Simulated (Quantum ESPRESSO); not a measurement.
## Worked example: self-consistent single point of SnSb (Pm-3m, 2 atoms in the cell) in Quantum ESPRESSO

Method of the run: LDA (PZ), GBRV 1.5 ultrasoft (LDA) pseudopotentials (plane waves; Quantum ESPRESSO 7.5).

This input was run:

```fortran
&control
    calculation = 'scf'
    prefix = 'pwscf'
    outdir = './out'
    pseudo_dir = './'
    tprnfor = .true.
    tstress = .true.
/
&system
    ibrav = 0
    nat = 2
    ntyp = 2
    ecutwfc = 40
    ecutrho = 200
    occupations = 'smearing'
    smearing = 'gauss'
    degauss = 0.0073499
/
&electrons
    conv_thr = 1.0d-9
    mixing_beta = 0.7
/
ATOMIC_SPECIES
Sn   118.7100  sn_lda_v1.4.uspp.F.UPF
Sb   121.7600  sb_lda_v1.4.uspp.F.UPF
CELL_PARAMETERS angstrom
   3.7919000000     0.0000000000     0.0000000000
   0.0000000000     3.7919000000     0.0000000000
   0.0000000000     0.0000000000     3.7919000000
ATOMIC_POSITIONS crystal
Sn    0.5000000000    0.5000000000    0.5000000000
Sb    0.0000000000    0.0000000000    0.0000000000
K_POINTS automatic
9 9 9  0 0 0
```

Log, with long lists cut:

```
     Message from routine setup:
     using ibrav=0 with symmetry is DISCOURAGED, use correct ibrav instead
     G-vector sticks info
     --------------------
     sticks:   dense  smooth     PW     G-vecs:    dense   smooth      PW
     Sum         821     665    193                17557    12557    2103

     bravais-lattice index     =            0
     lattice parameter (alat)  =       7.1657  a.u.
     unit-cell volume          =     367.9317 (a.u.)^3
     number of atoms/cell      =            2
     number of atomic types    =            2
     number of electrons       =        29.00
     number of Kohn-Sham states=           19
     kinetic-energy cutoff     =      40.0000  Ry
     charge density cutoff     =     200.0000  Ry
     scf convergence threshold =      1.0E-09
     mixing beta               =       0.7000
     number of iterations used =            8  plain     mixing
     Exchange-correlation=  SLA  PZ   NOGX NOGC
                           (   1   1   0   0   0   0   0)

     crystal axes: (cart. coord. in units of alat)
               a(1) = (   1.000000   0.000000   0.000000 )
               a(2) = (   0.000000   1.000000   0.000000 )
               a(3) = (   0.000000   0.000000   1.000000 )

     reciprocal axes: (cart. coord. in units 2 pi/alat)
               b(1) = (  1.000000  0.000000  0.000000 )
               b(2) = (  0.000000  1.000000  0.000000 )
               b(3) = (  0.000000  0.000000  1.000000 )

     ./sn_lda_v1.4.uspp.F.UPF
     Pseudo is Ultrasoft + core correction, Zval = 14.0
     Using radial grid of  891 points,  6 beta functions with:
     Q(r) pseudized with  8 coefficients,  rinner =    1.350   1.350   1.350
                                                       1.350   1.350

     ./sb_lda_v1.4.uspp.F.UPF
     Pseudo is Ultrasoft + core correction, Zval = 15.0
     Using radial grid of  891 points,  6 beta functions with:
     Q(r) pseudized with  8 coefficients,  rinner =    1.350   1.350   1.350
                                                       1.350   1.350

     atomic species   valence    mass     pseudopotential
     Sn               14.00   118.71000     Sn( 1.00)
     Sb               15.00   121.76000     Sb( 1.00)

     48 Sym. Ops., with inversion, found

   Cartesian axes

     site n.     atom                  positions (alat units)
         1        Sn     tau(   1) = (   0.5000000   0.5000000   0.5000000  )
         2        Sb     tau(   2) = (   0.0000000   0.0000000   0.0000000  )

     number of k points=    35  Gaussian smearing, width (Ry)=  0.0073
                       cart. coord. in units 2pi/alat
        k(    1) = (   0.0000000   0.0000000   0.0000000), wk =   0.0027435
        k(    2) = (   0.0000000   0.0000000   0.1111111), wk =   0.0164609
        k(    3) = (   0.0000000   0.0000000   0.2222222), wk =   0.0164609
   [... 32 lines left out ...]

     Dense  grid:    17557 G-vectors     FFT dimensions: (  36,  36,  36)

     Smooth grid:    12557 G-vectors     FFT dimensions: (  30,  30,  30)

     Initial potential from superposition of free atoms

     starting charge      27.0000, renormalised to      29.0000

     Self-consistent Calculation

     iteration #  1     ecut=    40.00 Ry     beta= 0.70
     Davidson diagonalization with overlap
     ethr =  1.00E-02,  avg # of iterations =  6.5

     total energy              =    -342.73508038 Ry
     estimated scf accuracy    <       2.06021043 Ry

     iteration #  2     ecut=    40.00 Ry     beta= 0.70
     Davidson diagonalization with overlap
     ethr =  7.10E-03,  avg # of iterations =  2.0

     total energy              =    -343.41543315 Ry
     estimated scf accuracy    <       0.19179187 Ry

     iteration #  3     ecut=    40.00 Ry     beta= 0.70
     Davidson diagonalization with overlap
     ethr =  6.61E-04,  avg # of iterations =  2.3

     total energy              =    -343.44137570 Ry
     estimated scf accuracy    <       0.00687283 Ry

   [... 5 blocks of this kind left out ...]

     iteration #  9     ecut=    40.00 Ry     beta= 0.70
     Davidson diagonalization with overlap
     ethr =  8.50E-11,  avg # of iterations =  3.2

     total energy              =    -343.44389331 Ry
     estimated scf accuracy    <          5.5E-09 Ry

     iteration # 10     ecut=    40.00 Ry     beta= 0.70
     Davidson diagonalization with overlap
     ethr =  1.90E-11,  avg # of iterations =  2.3

     End of self-consistent calculation

          k = 0.0000 0.0000 0.0000 (  1575 PWs)   bands (ev):

   -18.0687 -18.0687 -18.0537 -18.0537 -18.0537 -10.5638 -10.5638 -10.5183
   -10.5183 -10.5183  -1.1983   6.6914   9.5542   9.5542   9.5542  14.3990
    14.3990  17.4592  17.4592

          k = 0.0000 0.0000 0.1111 (  1567 PWs)   bands (ev):

   -18.0686 -18.0663 -18.0543 -18.0543 -18.0536 -10.5636 -10.5584 -10.5203
   -10.5203 -10.5183  -1.0727   6.1532   9.5987   9.6946   9.6946  14.5092
    15.2312  16.7832  16.9828

   [... 33 blocks of this kind left out ...]

     the Fermi energy is    10.7955 ev

!    total energy              =    -343.44389331 Ry
     estimated scf accuracy    <          5.3E-12 Ry
     smearing contrib. (-TS)   =      -0.00053214 Ry
     internal energy E=F+TS    =    -343.44336117 Ry

     The total energy is F=E-TS. E is the sum of the following terms:
     one-electron contribution =    -126.19736718 Ry
     hartree contribution      =      82.23014626 Ry
     xc contribution           =     -85.77398986 Ry
     ewald contribution        =    -213.70215039 Ry

     convergence has been achieved in  10 iterations

     Forces acting on atoms (cartesian axes, Ry/au):

     atom    1 type  1   force =     0.00000000    0.00000000    0.00000000
     atom    2 type  2   force =     0.00000000    0.00000000    0.00000000

     Total force =     0.000000     Total SCF correction =     0.000000

          total   stress  (Ry/bohr**3)                   (kbar)     P=      -30.93
  -0.00021025   0.00000000   0.00000000          -30.93        0.00        0.00
   0.00000000  -0.00021025   0.00000000            0.00      -30.93        0.00
   0.00000000   0.00000000  -0.00021025            0.00        0.00      -30.93

   JOB DONE.
```

The run converged in 10 iterations.

The starting cell comes from a database of computed structures (which also holds hypothetical and non-ambient phases and stackings), without a prior relaxation at this level. Its lattice was rescaled by up to half a per cent. With a pressure of about -3 GPa the cell is away from its equilibrium volume at this level.
